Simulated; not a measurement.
ZnSe (model structure, from the litharge type, P4/nmm, No. 129) was calculated with HSE06 (plane waves, PAW).

From the output:

```
WARN output.stress: scf.exx.energy_threshold = 1e-6 eV is looser than the 4e-8 eV advised for a stress under a hybrid functional (1e-8 eV for each atom of the …
Crystal: 4 atoms, lattice volume = 97.591 Å³
Basis set: ecut = 460 eV, 2197 PW (Γ), exchange–correlation on 72×72×60 points (8 copies of the dense FFT grid, shifted against one another)
Bands: 34, of which v1, the nominal top of the filled ones, is band 28 counted from 1 (27 counted from 0)
Symmetry: 16 space group operations
Space group: P4/nmm (ITA 129), of the structure as read, at distance tolerance 4.6e-5 Å
k-points: 40 of 216
SCF iter   1: F=—  HF=-17576.769312 eV  |F-HF|=—  |Δ(HF+E_count)|=         —  Δρ=1.61e-3  dr2=2.93e-3
SCF iter   2: F=—  HF=-17576.769117 eV  |F-HF|=—  |Δ(HF+E_count)|=   1.96e-4  Δρ=8.89e-4  dr2=1.13e-3
  ...
SCF 1 converged in 11 iterations: F = -17576.769022 eV  dr2 = 3.26e-11
Crystal: 4 atoms, lattice volume = 97.591 Å³
Initial density: handed on by an earlier stage of this run
Crystal: 4 atoms, lattice volume = 97.591 Å³
Crystal: 4 atoms, lattice volume = 97.591 Å³
SCF iter   2: F=—  HF=-17579.776564 eV  |F-HF|=—  |Δ(HF+E_count)|=   1.52e-9  Δρ=1.34e-6  dr2=1.28e-9
SCF iter   3: F=-17579.776564 eV  HF=-17579.776564 eV  |F-HF|=2.55e-10  |Δ(HF+E_count)|=   2.10e-9  Δρ=5.07e-7  dr2=2.33e-10
SCF 4 converged in 3 iterations: F = -17579.776564 eV  dr2 = 2.33e-10
Free energy (F): -17579.776564 eV
Internal energy: -17579.768641 eV  (E = F + TS)
E sigma→0 (E₀):  -17579.772602 eV
Fermi energy:    6.213347 eV
--- Stress (GPa, compression-positive) ---
        0.962117       0.000000       0.000000
        0.000000       0.962117       0.000000
        0.000000       0.000000       2.837314
  P = ⅓ Tr σ = 1.5872 GPa (15.872 kbar)
```

Q: Write an input file that produces this run.

A: This is not unique; one that fits is 
Input:
```yaml
crystal:
  lattice:
    - [4.9693087451, 0.0, 0.0]
    - [0.0, 4.9693087451, 0.0]
    - [0.0, 0.0, 3.9519986591]
  atoms:
    - { symbol: Zn, position: [0.5, 0.0, 0.1085439115] }
    - { symbol: Zn, position: [0.0, 0.5, 0.8914560885] }
    - { symbol: Se, position: [0.0, 0.0, 0.0] }
    - { symbol: Se, position: [0.5, 0.5, 0.0] }
basis:
  ecutwfc: 460
  ecutrho_ratio: 4
  xc_grid: 2
kpoints:
  mp_grid: { grid: [6, 6, 6] }
hamiltonian:
  xc: hse06
  dispersion: none
  pseudopotentials: { kind: paw }
scf:
  occupations: { method: fermi_dirac, width: 0.05 }
  convergence: { dr2_threshold: 0.0000000004 }
output:
  forces: true
  stress: true
  eigenvalues: true
```

The PAW data were made under PBE.

Note: HSE06 gives no gap here: on the 6×6×6 mesh the bands overlap by 1.0 eV. Note: the cell keeps the symmetry of its start, so it can be a saddle point. Note: cell and atoms aren't relaxed at this level (pressure 1.6 GPa). Note: the cell has widely spaced layers and the level no dispersion term, so the stress across the layers leaves out the dispersion attraction between them.

A model structure was made by putting elements into a prototype or built by hand; it is no filed structure, need not be a known phase, and can be a saddle point held by its symmetry.

The program is a first-principles code.
